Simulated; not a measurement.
Some atoms of an NVE trajectory of CaF2 (fluorite type), cell Ca32F64, begun in the crystal structure [in the run: the framework stayed ordered while some atoms moved; mean temperature 1271 K (target 1270 K); density 2.68 g/cm³, volume +19 % from the start crystal's]; time step 1.5 fs, velocity Verlet. Method: PBE (plane waves, PAW). On the run's last frame a denser k-mesh moved the forces by 0.001 eV/Å rms, the static pressure by -0.01 GPa and the free energy by 0 meV/atom; this tests the k-mesh alone, not the plane-wave cutoff.

```
atom  mass (u)                 x y z (Å)                       v (Å/fs)                 F (eV/Å)
----  --------  ------------------------  -----------------------------  -----------------------
F17     18.998   3.76068 4.04751 7.37425   -0.000193 -0.009304 0.004146  -0.0078 -0.4016 -0.4922
Ca23    40.078  2.55134 -0.43269 8.00927  -0.000071 -0.009781 -0.008040   -0.0325 -0.6214 0.4802
Ca24    40.078   2.57219 2.54499 5.72367   -0.001769 -0.000938 0.005917    0.1824 0.3940 -1.2890
F32     18.998   4.14027 9.48486 3.73469   -0.006996 0.003626 -0.000186    -0.3442 0.6761 0.5158
F49     18.998   7.19687 3.52632 4.05301   -0.007338 -0.009532 0.008825   0.0153 -0.5014 -0.2940
Ca71    40.078  8.30517 -1.29617 7.90893    -0.002088 0.000516 0.001235     1.3131 0.8913 0.1858
F73     18.998   6.97319 8.81153 3.53467  -0.001550 -0.001732 -0.013613    0.0925 0.5691 -0.4164
F80     18.998  10.05329 9.51283 3.99744    -0.005580 0.004401 0.001865  -0.6075 -0.8392 -0.8351
```

Q: Give their positions one step later.

A: x' = x + vΔt + FΔt²/(2m), with 1 eV/(Å·u) = 0.0096485 Å/fs².
```csv
atom,x' y' z' (Å)
F17,3.76039 4.03332 7.38019
Ca23,2.55122 -0.44753 7.99733
Ca24,2.56958 2.54369 5.73220
F32,4.12958 9.49068 3.73471
F49,7.18587 3.51174 4.06608
Ca71,8.30239 -1.29516 7.91083
F73,6.97092 8.80925 3.51401
F80,10.04457 9.51895 3.99976
```
